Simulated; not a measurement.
The reference is Cu in the fcc (Cu type) structure (space group Fm-3m, No. 225; a = 3.6290 Å; relaxed with 0.1 eV smearing). Axes: x, y, z lie along the cube axes.

Computed with DFT with PBE, PAW potentials and a 420 eV plane-wave cutoff, no SOC, earlier PAW set.

For the base:

* **Shortest interatomic distance**: 2.566 Å
* **Pressure**: 0.0 GPa

One thing is altered: strain tensor (xx, yy, zz, yz, xz, xy) = (−2.01, +1.18, −0.69, −0.70, +0.21, +1.36) %; the atoms relax in the strained cell.

Task: What happens to the energy relative to the base, shortest interatomic distance and pressure?

Result: The energy grows by 5.2 meV/atom; the shortest interatomic distance drops by 0.045 Å, from 2.566 Å to 2.521 Å; the pressure (mean of the normal stresses, compression positive) goes from zero to 2.5 GPa.

Whether these cells are dynamically stable was not tested. All final runs are without spin polarisation.
